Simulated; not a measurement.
Reference: monolayer PtSe2, PBE, rigid bands (plane waves, PAW, scalar-relativistic); geometry: cell and atoms relaxed with PBE.

```xyz
3
Lattice="3.7480 0.0000 0.0000 -1.8740 3.2458 0.0000 0.0000 0.0000 18.9820" Properties=species:S:1:pos:R:3 pbc="T T T"
Pt     0.0000     0.0000     9.4910
Se     0.0000     2.1639    10.7991
Se     1.8740     1.0819     8.1829
```

- band gap: 1.38 eV
- electron conductivity mass: 0.33 mₑ

Task: Swap Se for S, keeping the structure type. How do these values move?

Result: band gap rises (1.38 eV to 1.76 eV); electron conductivity mass rises (0.33 mₑ to 0.42 mₑ).

Task: Swap Pt for Zr, keeping the structure type. How do these values move?

Result: band gap falls (1.38 eV to 0.50 eV); electron conductivity mass rises (0.33 mₑ to 0.39 mₑ).

Moves up to 5 % count as about the same. Masses are for dilute carriers at 300 K, harmonic means over directions unless an axis is named. Spin-orbit coupling is left out.

Model free-standing layer, not matched to a measured one here: monolayer PtS2, monolayer PtSe2, monolayer ZrSe2.
